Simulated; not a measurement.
Consider a (001) superlattice of 2 double layers of MgS and 8 of ZnSe (both in the zinc blende type), in-plane lattice that of MgS; the cell holds Mg2S2Zn8Se8; its two interfaces are unlike, and offsets are their mean (MgS held in this type, which need not be the stable form).

These are PBE (plane waves to 420 eV, PAW) values and carry that method's errors. No spin–orbit coupling; PBE gaps are too small against experiment. Its k-point mesh 6×6×1, Fermi–Dirac width 0.01 eV.

**Question.** Predict its period and gap.

**Answer.** period: 28.79 Å
in-plane lattice vector: 4.029 Å
strain of bulk ZnSe held on this lattice, in plane and along the normal: -0.60 %, then +0.65 %
PBE gap of the superlattice over the mesh and listed points off it: 1.35 eV
